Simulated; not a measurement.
The parent structure is BeSe in the zinc blende structure (space group F-43m, No. 216).

```
BeSe
1.0
    0.00000     2.58878     2.58878
    2.58878     0.00000     2.58878
    2.58878     2.58878     0.00000
Be Se
1 1
Direct
  0.00000   0.00000   0.00000
  0.25000   0.25000   0.25000
```

Cartesian axes are those of the cell as printed.

All numbers come from DFT with PBE, PAW potentials and a 420 eV plane-wave cutoff, no spin-orbit coupling.

For the base:

| Item | Result |
|---|---|
| Electron mass | 0.90 mₑ along k, 0.27 mₑ across (at X) |
| Band gap | 2.67 eV |
| Smallest direct gap | 4.22 eV |
| Valence-band top at Γ | 0.00, 0.00, 0.00 eV |

Perturbation: compressive biaxial strain of 0.42 % in the plane normal to [111], as in epitaxy on a mismatched substrate; the out-of-plane cell vector and the atoms relax.

Question: Estimate the effect on the out-of-plane strain.

Answer: The out-of-plane strain comes out as +0.17 %.

Question: What happens to the electron mass?

Answer: The electron mass goes from 0.90 mₑ along k, 0.27 mₑ across (at X) to 0.89 mₑ along k, 0.27 mₑ across (at X).

Question: What does the calculation give for the band gap after the change?

Answer: The band gap drops by 0.029 eV, from 2.67 eV to 2.65 eV.

Question: What happens to the smallest direct gap?

Answer: The smallest direct gap increases by 0.03 eV (4.22 eV → 4.25 eV).

Question: Estimate the effect on the valence-band top at Γ.

Answer: The valence-band top at Γ (three highest levels, from the VBM) goes from 0.00, 0.00, 0.00 eV to 0.00, 0.00, -0.04 eV.

Masses are band curvatures over ±0.01 Å⁻¹ around the edge. Along k means along the line from Γ to the band edge. Stability against distortions was not tested.
